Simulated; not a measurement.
HgSe in the zinc blende structure (space group F-43m, No. 216)

HgSe is taken in the cubic space group F-43m (No. 216), the zinc blende structure, Pearson symbol cF8. Cell: a = b = c = 6.133 Å, α = β = γ = 90.00°. Hg on 4a is coordinated by 4 Se at 2.656 Å (tetrahedral). Se on 4d sees 4 Hg at 2.656 Å (tetrahedral). (Neighbours: up to the widest gap in distance over summed covalent radii, below 1.35, at either atom; cation-cation and far metal-metal contacts left out.)
(The calculation used a cell of 2 atoms; values per cell refer to that cell.)

All numbers come from PBEsol, spin-orbit coupling left out. k-mesh 9×9×9 (Γ-centred); smearing 0.05 eV (Fermi–Dirac).

The volume per atom is 28.83 Å³, the density comes out as 8.05 g/cm³ and the band gap is zero. The total energy is -9546.315 eV/atom (σ→0; compares only within this code and set-up).

Spin-orbit coupling, missing from the scalar runs, can matter with Hg. Whether these cells are dynamically stable was not tested. The final runs are not spin-polarised. The zero gap fits the usual picture of HgSe as a semimetal with inverted bands: at Γ the s-like level lies below the threefold p-like level, which is only partly filled.
